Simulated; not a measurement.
Cell and atoms of amorphous Si33O72 on silicon (111): The frame is taken from a snapshot of dynamics held at 1300 K (mean kinetic temperature of the stretch 1297 K), run with the CHGNet potential and a short-range wall. O atoms were pushed apart under 1.9 Å during the dynamics, to hinder bonds among them. The film was packed at a set density and make-up, and crystal atoms are held in the hot stages. The stretch lasted under a few ps.

```xyz
185
Lattice="7.7358 0.0000 0.0000 0.0000 13.3987 0.0000 0.0000 0.0000 30.4764" Properties=species:S:1:pos:R:3 pbc="T T T"
Si     1.3829     0.6881    30.2699
Si     6.7695     4.7747     0.4835
Si     1.8967     7.8157     0.7807
Si     0.0327    11.4250     0.2249
Si     5.6639     1.3437     0.1092
Si     3.8855     4.4800     0.2009
Si     6.4075     8.6347     0.1467
Si     3.9250    10.4163    29.8881
Si     7.3995     0.2844     1.1456
Si     1.0692     3.5768     1.3056
Si     7.3570     6.9728     1.3609
Si     2.0539    10.0588     0.8917
Si     4.2111    12.9635     1.0356
Si     5.2566     3.2137     1.3172
Si     4.3209     7.4870     0.9445
Si     5.6469    10.5940     1.0307
Si     0.0000     0.0000     3.4581
Si     1.9339     3.3497     3.4581
Si     0.0000     6.6994     3.4581
Si     1.9339    10.0490     3.4581
Si     3.8679     0.0000     3.4581
Si     5.8018     3.3497     3.4581
Si     3.8679     6.6994     3.4581
Si     5.8018    10.0490     3.4581
Si     0.0000     2.2331     4.2476
Si     1.9339     5.5828     4.2476
Si     0.0000     8.9325     4.2476
Si     1.9339    12.2821     4.2476
Si     3.8679     2.2331     4.2476
Si     5.8018     5.5828     4.2476
Si     3.8679     8.9325     4.2476
Si     5.8018    12.2821     4.2476
Si     0.0000     2.2331     6.6162
Si     1.9339     5.5828     6.6162
Si     0.0000     8.9325     6.6162
Si     1.9339    12.2821     6.6162
Si     3.8679     2.2331     6.6162
Si     5.8018     5.5828     6.6162
Si     3.8679     8.9325     6.6162
Si     5.8018    12.2821     6.6162
Si     1.9339     1.1166     7.4057
Si     0.0000     4.4662     7.4057
Si     1.9339     7.8159     7.4057
Si     0.0000    11.1656     7.4057
Si     5.8018     1.1166     7.4057
Si     3.8679     4.4662     7.4057
Si     5.8018     7.8159     7.4057
Si     3.8679    11.1656     7.4057
Si     1.9339     1.1166     9.7743
Si     0.0000     4.4662     9.7743
Si     1.9339     7.8159     9.7743
Si     0.0000    11.1656     9.7743
Si     5.8018     1.1166     9.7743
Si     3.8679     4.4662     9.7743
Si     5.8018     7.8159     9.7743
Si     3.8679    11.1656     9.7743
Si     0.0000     0.0000    10.5638
Si     1.9339     3.3497    10.5638
Si     0.0000     6.6994    10.5638
Si     1.9339    10.0490    10.5638
Si     3.8679     0.0000    10.5638
Si     5.8018     3.3497    10.5638
Si     3.8679     6.6994    10.5638
Si     5.8018    10.0490    10.5638
Si     1.5673     0.7118    12.4507
Si     1.7214     2.3209    14.1929
Si     7.0910     6.2488    12.6381
Si     1.3737     9.2395    12.8377
Si     4.3114    13.0177    13.0074
Si     5.8365     2.6324    12.5580
Si     2.7703     6.1914    12.7012
Si     5.8965    11.0003    12.6285
Si     0.0162     1.0798    15.2064
Si     1.2776     4.2383    12.7735
Si     6.0869     8.5830    13.4877
Si     2.2299    11.9947    12.3411
Si     4.0870     1.7594    13.5475
Si     5.4509     5.1205    13.7912
Si     3.6981     9.9478    14.8706
Si     6.5847     0.0408    12.9262
Si     0.7267     6.6925    20.5662
Si     0.2363     2.3300    18.5330
Si     4.4940     0.3708    16.6109
Si     5.5465     2.5508    24.6516
Si     3.6058     4.2412    27.6319
Si     5.9711    11.8252    22.3450
Si     2.8848    11.8387    25.6769
Si     1.8469     7.8649    24.3884
Si     2.0164     8.7519    21.1245
Si     2.6902     7.0830    26.9517
Si     1.4185    13.2516    17.5681
Si     1.2037    11.2318    21.4230
Si     4.4407     0.7846    21.2634
Si     4.8954    10.1589    24.4279
Si     0.1887     2.2711    23.7402
Si     6.2019     2.7774    21.1163
Si     5.2959    11.4921    27.3616
Si     1.7364     5.0665    23.2897
Si     0.1119     8.1513    26.4182
Si     2.2132     4.5250    17.0944
Si     1.2638     2.2380    27.7597
Si     0.3652    11.1447    27.4575
Si     6.3095     7.9000    22.3859
Si     5.1984    11.0111    17.1732
Si     6.3411     3.3989    28.2555
Si     7.6816     6.0339    17.9421
Si     4.1762    11.6007    19.9793
Si     4.7807     4.9121    22.6937
Si     5.0449     6.0064    16.7140
Si     2.2037     0.2566    23.1306
Si     1.3334    10.9123    19.1338
Si     6.5543     8.0949    16.6110
Si     5.2692     8.2420    27.3838
O      2.9940    10.6478    19.2330
O      6.4833     9.8086    16.9505
O      2.2570     8.4825    22.8576
O      4.9004     3.9512    24.2553
O      5.1248     9.8348    26.5470
O      0.1898    11.5459    29.0577
O      5.6785     4.2422    21.5335
O      4.3472     6.0777    30.1096
O      6.2461     7.4399    26.2799
O      1.0488     5.8112    22.0184
O      3.5025     5.6453    17.3329
O      3.3138    10.5120    24.5002
O      3.8584     5.8839    13.8410
O      0.1521     5.6262    19.5229
O      1.5174     2.2425     0.4615
O      4.9177     2.0687    20.5525
O      1.8127    11.4131    26.7591
O      6.8774     2.4131    22.4859
O      2.6303    13.0845    24.6575
O      2.8211    13.2435    30.3625
O      4.9748    10.3616    14.0614
O      1.3236     0.9218    18.8366
O      7.6522     7.5870    17.5211
O      2.3176     3.2393    27.1378
O      0.2394     0.0915    16.3531
O      3.5543     8.0612    27.8602
O      5.6950    11.6091    23.9317
O      5.8819     5.4557    15.4151
O      1.6582     3.4195    18.2481
O      3.4841     5.7176    26.7446
O      7.6711     3.1473    27.4014
O      5.2492     3.8892    27.0832
O      6.9014     7.5402    20.9497
O      0.1198     9.4655    27.2765
O      2.4065    12.2837    22.3261
O      5.5427    13.3937    22.1176
O      0.9958     1.0210    28.6234
O      3.0405     7.7802    25.4725
O      6.1701     5.2230    17.8109
O      7.4149    11.2580    22.0714
O      6.8427    11.9315    26.9111
O      3.2085     1.2668    22.2163
O      3.1689     4.7122    22.5634
O      2.0335     7.7870    13.1634
O      7.3152     2.8166    19.9320
O      2.3712     4.2929     0.5673
O      3.7861    10.6747    16.2708
O      1.4565    11.5319    17.5655
O      3.8519    13.1366    20.0141
O      0.7726     0.8467    23.4628
O      5.0725     7.6631    16.8766
O      5.7339     1.9469    28.9693
O      6.1246     8.4345    28.8384
O      4.9130    11.0162    21.4122
O      2.1573    10.0617    14.3300
O      0.5024     8.6071    24.9654
O      6.5338     4.6407    29.3635
O      5.2142    11.0699    18.8226
O      6.6048     8.0078    14.9923
O      4.5522    11.3420    28.7844
O      4.3422    12.5732    26.4575
O      4.6958     1.2378    15.3361
O      0.8562     5.3814    16.8385
O      2.9529     0.1513    16.9411
O      5.1489     6.5714    22.7070
O      5.5148    12.3986    16.4561
O      7.1337     2.2469    25.1014
O      1.0228     7.1510    27.0338
O      1.2704     3.4880    23.8014
O      1.4254     6.1542    24.5135
O      3.8383     3.7223    29.2042
O      7.4474     9.7547    13.3188
```

Level of theory: PBE, scalar-relativistic without spin-orbit coupling (plane waves to 420 eV, PAW). Sampling: a 2×1×1 Γ-centred mesh; Fermi-Dirac width 0.1 eV; no spin polarisation.

Question: What static pressure (without the ions' kinetic part) does the frame have on this sampling and cutoff?

Answer: 10.4 kbar

Question: Predict the force on each atom.

Answer: 
```csv
atom,Fx,Fy,Fz
Si1,1.83,1.33,1.45
Si2,1.42,-0.05,1.73
Si3,0.27,-0.67,0.04
Si4,0.09,-0.40,1.47
Si5,-0.56,-0.02,-0.94
Si6,-0.49,2.92,-1.91
Si7,-1.64,-0.84,-1.85
Si8,-0.93,-2.46,3.31
Si9,0.35,-1.99,-0.13
Si10,1.05,0.74,-0.76
Si11,0.81,-0.89,-2.68
Si12,-1.32,1.56,0.63
Si13,-1.19,0.45,-1.00
Si14,0.81,0.12,0.59
Si15,-0.83,-1.81,-1.05
Si16,-0.08,0.45,0.41
Si17,-0.03,0.39,0.19
Si18,-0.64,0.08,0.67
Si19,0.12,-0.02,2.47
Si20,0.17,0.01,-0.74
Si21,0.14,-0.04,-0.58
Si22,-0.10,-0.01,1.65
Si23,0.50,0.44,-1.04
Si24,-0.10,0.36,-0.57
Si25,0.15,-0.10,0.32
Si26,-0.01,-0.14,-0.24
Si27,0.11,0.02,-0.13
Si28,0.04,-0.15,-0.19
Si29,0.11,-0.03,0.06
Si30,-0.18,0.08,0.13
Si31,-0.15,-0.07,-0.03
Si32,-0.08,-0.10,0.10
Si33,-0.20,0.01,-0.01
Si34,-0.01,0.14,0.05
Si35,0.00,0.05,0.07
Si36,-0.02,0.14,0.09
Si37,-0.14,-0.03,0.00
Si38,0.06,-0.13,-0.02
Si39,0.05,0.10,0.01
Si40,0.04,0.14,0.10
Si41,0.08,0.06,-0.25
Si42,-0.17,-0.04,-0.03
Si43,-0.13,-0.14,-0.05
Si44,0.00,-0.08,-0.09
Si45,0.04,-0.02,-0.04
Si46,0.03,-0.07,-0.02
Si47,-0.12,0.09,-0.07
Si48,-0.05,-0.23,-0.15
Si49,-0.15,0.27,-0.16
Si50,0.20,0.02,-0.52
Si51,0.26,-0.05,-0.59
Si52,0.09,0.10,0.00
Si53,0.15,0.04,-0.53
Si54,-0.04,0.11,-0.25
Si55,0.03,-0.05,0.14
Si56,0.15,0.08,-0.34
Si57,-0.36,-0.04,0.26
Si58,-0.39,0.54,0.47
Si59,-0.27,-0.13,-1.46
Si60,-0.50,-0.45,0.77
Si61,0.22,-0.28,0.43
Si62,-0.33,0.81,-2.61
Si63,-0.58,-0.42,0.32
Si64,-0.40,-0.33,-0.83
Si65,-0.86,0.94,0.85
Si66,1.26,1.27,-0.11
Si67,0.54,-0.34,0.84
Si68,0.31,1.46,1.72
Si69,-1.49,-0.87,-1.65
Si70,1.58,0.93,3.26
Si71,-0.97,1.56,-0.69
Si72,0.87,1.11,1.26
Si73,-1.91,2.35,-3.52
Si74,-0.51,0.60,-0.43
Si75,1.52,-2.10,1.02
Si76,0.61,-0.49,0.53
Si77,-2.10,0.15,2.83
Si78,-1.11,-0.16,0.57
Si79,-3.07,-1.44,0.49
Si80,1.89,0.42,0.32
Si81,-1.21,0.61,4.49
Si82,1.97,0.23,-1.42
Si83,1.13,-0.92,0.25
Si84,-2.64,-2.29,1.43
Si85,2.86,-0.72,-1.15
Si86,-1.92,0.27,1.20
Si87,4.01,1.43,-3.37
Si88,0.30,-1.37,-2.92
Si89,-0.36,0.64,1.42
Si90,-0.83,1.05,-2.56
Si91,0.90,-0.85,-1.24
Si92,1.19,0.39,1.30
Si93,-3.51,-3.37,0.01
Si94,1.62,-1.00,-1.05
Si95,1.14,2.36,-1.55
Si96,2.16,3.17,-1.61
Si97,-1.46,-0.22,-3.62
Si98,-0.35,-1.08,-0.51
Si99,-6.50,2.02,-1.48
Si100,0.66,-1.94,0.07
Si101,-1.49,3.67,-3.21
Si102,0.68,-3.09,1.69
Si103,-2.01,-1.14,1.65
Si104,2.05,-4.17,0.54
Si105,-3.00,-0.14,0.77
Si106,-3.64,-3.19,1.10
Si107,0.65,-4.43,-0.56
Si108,-0.07,1.16,2.04
Si109,-0.40,-2.46,3.04
Si110,2.79,-0.96,0.88
Si111,0.15,-1.65,-0.97
Si112,-1.88,8.56,-3.49
Si113,-0.36,1.96,1.14
O114,0.32,0.90,2.08
O115,-2.03,0.53,-0.32
O116,-0.79,-1.09,0.54
O117,0.85,3.21,-2.74
O118,0.27,1.35,1.91
O119,0.83,-0.35,-1.12
O120,-0.80,1.35,-0.12
O121,-0.68,-0.62,2.89
O122,0.23,1.29,1.84
O123,-1.33,0.41,-1.65
O124,0.10,-1.03,-1.02
O125,-1.76,2.46,3.10
O126,2.23,-0.83,1.03
O127,1.27,0.41,-1.50
O128,-0.18,-2.85,-1.60
O129,-0.02,0.50,-1.58
O130,-1.19,0.15,0.89
O131,0.76,-0.98,1.73
O132,-0.50,0.55,0.44
O133,-0.41,0.53,0.50
O134,3.28,0.72,-2.39
O135,-1.56,-0.91,-1.00
O136,3.06,-0.98,2.61
O137,2.66,0.93,0.13
O138,2.30,-2.50,3.58
O139,2.91,0.38,0.78
O140,-0.59,-0.96,0.77
O141,-1.50,-0.59,-1.60
O142,0.01,0.34,-0.31
O143,-0.54,-3.68,2.46
O144,1.30,-0.89,1.04
O145,-1.53,-0.25,1.17
O146,2.22,-0.79,-1.59
O147,0.59,4.04,1.44
O148,-2.71,-2.13,-1.93
O149,1.26,0.11,-0.32
O150,0.41,-2.91,2.24
O151,-0.08,0.79,-0.10
O152,-0.39,2.90,-0.83
O153,2.10,0.39,-0.54
O154,-2.13,0.59,-0.38
O155,-1.13,-0.48,1.49
O156,0.52,0.52,0.37
O157,0.28,-1.98,-0.30
O158,-0.05,-0.10,1.15
O159,-1.33,2.85,0.84
O160,0.74,-0.26,2.36
O161,-1.35,2.88,1.38
O162,0.57,2.40,1.22
O163,0.61,-1.38,-0.72
O164,-2.49,-2.70,0.86
O165,1.36,0.22,0.46
O166,-0.84,-0.34,0.43
O167,-1.26,0.17,-1.89
O168,-0.22,-0.46,-1.86
O169,1.18,0.30,-2.48
O170,0.84,-1.11,-2.43
O171,1.06,1.15,-1.27
O172,0.70,0.33,-0.55
O173,1.64,2.27,-2.35
O174,-1.15,-3.21,0.30
O175,0.15,1.87,-2.39
O176,1.46,0.12,-1.15
O177,-1.07,-0.29,0.42
O178,0.58,-0.88,0.25
O179,-0.57,2.56,0.30
O180,-0.54,0.46,0.92
O181,5.38,-4.91,3.57
O182,-0.01,1.69,-0.80
O183,0.83,0.31,-1.49
O184,-0.72,0.83,-2.17
O185,0.29,-0.59,-0.69
```
(forces in eV/Å)
